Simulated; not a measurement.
A structure of (Ti,Zr)N alloy cell TiZrN2 (rock salt start) off equilibrium:

```yaml
crystal:
  lattice:
    - [-0.00110, 4.44121, 4.44375]
    - [4.44121, -0.00110, 4.44375]
    - [4.44011, 4.44011, 0.00000]
  atoms:
    - { symbol: Zr, position: [0.00000, 0.00000, 0.00000] }
    - { symbol: Ti, position: [0.00000, 0.00000, 0.50000] }
    - { symbol: Zr, position: [0.00000, 0.50000, 0.00000] }
    - { symbol: Ti, position: [0.00000, 0.50000, 0.50000] }
    - { symbol: Zr, position: [0.50000, 0.00000, 0.00000] }
    - { symbol: Ti, position: [0.50000, 0.00000, 0.50000] }
    - { symbol: Ti, position: [0.50000, 0.50000, 0.00000] }
    - { symbol: Zr, position: [0.50000, 0.50000, 0.50000] }
    - { symbol: N, position: [0.25000, 0.25000, 0.25976] }
    - { symbol: N, position: [0.25000, 0.25000, 0.73995] }
    - { symbol: N, position: [0.24501, 0.74501, 0.25499] }
    - { symbol: N, position: [0.25499, 0.75499, 0.74501] }
    - { symbol: N, position: [0.74501, 0.24501, 0.25499] }
    - { symbol: N, position: [0.75499, 0.25499, 0.74501] }
    - { symbol: N, position: [0.75000, 0.75000, 0.26005] }
    - { symbol: N, position: [0.75000, 0.75000, 0.74024] }
```

Level of theory: PBE (plane waves to 420 eV, PAW). No spin–orbit coupling; the runs are not spin-polarised. Its k-point mesh 5×5×5, Fermi–Dirac width 0.05 eV.

Problem. What forces act on the atoms (eV/Å, in the order given), and what is the pressure?

Solution. 
| atom | Fx | Fy | Fz |
|---|---|---|---|
| Zr1 | 0.000 | 0.000 | 0.000 |
| Ti2 | 0.000 | 0.000 | 0.000 |
| Zr3 | 0.000 | 0.000 | 0.000 |
| Ti4 | 0.000 | 0.000 | 0.000 |
| Zr5 | 0.000 | 0.000 | 0.000 |
| Ti6 | 0.000 | 0.000 | 0.000 |
| Ti7 | 0.000 | 0.000 | 0.000 |
| Zr8 | 0.000 | 0.000 | 0.000 |
| N9 | 0.073 | 0.073 | 0.000 |
| N10 | -0.064 | -0.064 | 0.000 |
| N11 | 0.000 | 0.000 | -0.070 |
| N12 | 0.000 | 0.000 | 0.070 |
| N13 | 0.000 | 0.000 | -0.070 |
| N14 | 0.000 | 0.000 | 0.070 |
| N15 | 0.064 | 0.064 | 0.000 |
| N16 | -0.073 | -0.073 | 0.000 |

Pressure: -0.36 GPa.
